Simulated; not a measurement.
SrZrO3, carrier doping

Consider SrZrO₃ in the cubic perovskite structure (space group Pm-3m, No. 221; a = 4.1299 Å).

Carriers are added at fixed cell with a uniform background; the Fermi–Dirac width is that of 300 K.

All numbers come from DFT with PBEsol, PAW potentials and a 420 eV plane-wave cutoff, no spin-orbit coupling. The runs are not spin-polarised; holes in the flat O 2p bands may order magnetically, which was not tested.

Notes on the quantities. Fermi level from band edge: Fermi level relative to the doped band's edge (positive inside the band; to 0.05 eV).

```
case                      Fermi level from band edge  gap between the host's bands
------------------------  --------------------------  ----------------------------
undoped                                            –                       3.31 eV
electrons 2.0×10^21 cm⁻³                    +0.35 eV                       3.39 eV
electrons 3.0×10^21 cm⁻³                    +0.45 eV                       3.44 eV
electrons 1.0×10^22 cm⁻³                    +0.90 eV                       3.66 eV
electrons 2.0×10^22 cm⁻³                    +1.30 eV                       3.80 eV
holes 2.0×10^21 cm⁻³                        +0.10 eV                       3.40 eV
holes 3.0×10^21 cm⁻³                        +0.10 eV                       3.45 eV
holes 1.0×10^22 cm⁻³                        +0.25 eV                       3.77 eV
holes 2.0×10^22 cm⁻³                        +0.40 eV                       4.19 eV
```

Carriers are added with a uniform compensating background; total energy and stress of such cells depend on the potential's zero and are not compared; many-body gap narrowing is missing at this level. No phonon test of stability was made. Many cubic perovskites are stable only at high temperature; tilts and polar distortions were not tested.
